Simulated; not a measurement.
The reference is AlNi in the CsCl type structure (space group Pm-3m, No. 221; relaxed with 0.1 eV smearing).

```
AlNi
1.0
    2.89351     0.00000     0.00000
    0.00000     2.89351     0.00000
    0.00000     0.00000     2.89351
Al Ni
1 1
Direct
  0.00000   0.00000   0.00000
  0.50000   0.50000   0.50000
```

Cartesian axes are those of the cell as printed.

Computed with PBE/PAW, spin-orbit coupling left out.

Before the change:

| Quantity | Result |
|---|---|
| Shortest interatomic distance | 2.506 Å |
| Pressure | 0.0 GPa |

The change: compressive biaxial strain of 4.18 % in the plane normal to [111], as in epitaxy on a mismatched substrate; the out-of-plane cell vector and the atoms relax.

Task: What does the calculation give for the shortest interatomic distance after the change?

Result: The shortest interatomic distance shrinks by 0.085 Å (2.506 Å → 2.421 Å).

Task: What happens to the out-of-plane strain?

Result: The out-of-plane strain comes out as +2.76 %.

Task: What happens to the energy relative to the base?

Result: The energy grows by 51 meV/atom.

Task: What happens to the pressure?

Result: The pressure goes from zero to 11.4 GPa.

No symmetry-breaking start was tried, so stability is untested. The cell may lie outside the range where this phase exists. Starting moments died away in a run here; a magnetic solution may still exist. No spin polarisation for AlNi.
